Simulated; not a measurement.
**Pb: biaxial strain +1.00 %, plane normal [001], relaxed out of plane**

Consider Pb in the fcc (Cu type) structure (space group Fm-3m, No. 225; a = 5.040 Å; relaxed with 0.1 eV smearing). Axes: x, y, z lie along the cube axes.

Perturbation: biaxial strain +1.00 %, plane normal [001], relaxed out of plane (Cartesian); in-plane vectors clamped, the third vector and the atoms free.

Calculations: PBE, no SOC. Γ-centred 23×23×23 mesh, Fermi–Dirac width 0.1 eV.

The volume per atom goes up by 0.15 Å³ to 32.16 Å³ and the space group becomes I4/mmm (No. 139) (base: Fm-3m (No. 225)). The shortest interatomic distance falls by 0.0162 bohr, from 6.735 bohr to 6.718 bohr and the energy rises by 0.6 meV/atom. The pressure (mean of the normal stresses, compression positive) goes from zero to -0.2 GPa and the band gap stays zero. The out-of-plane strain amounts to -1.50 % and the ratio −ε⊥/ε∥ comes out as 1.50. The mean in-plane stress (compression positive) comes out as -0.3 GPa.

Final structure (turned so that z lies along the plane normal):

```
CELL_PARAMETERS angstrom
      3.59946     0.00000     0.00000
      0.00000     3.59946     0.00000
      1.79973    -1.79973     2.48226
ATOMIC_POSITIONS crystal
  Pb 0.00000 0.00000 0.00000
```

No phonon test of stability was made.
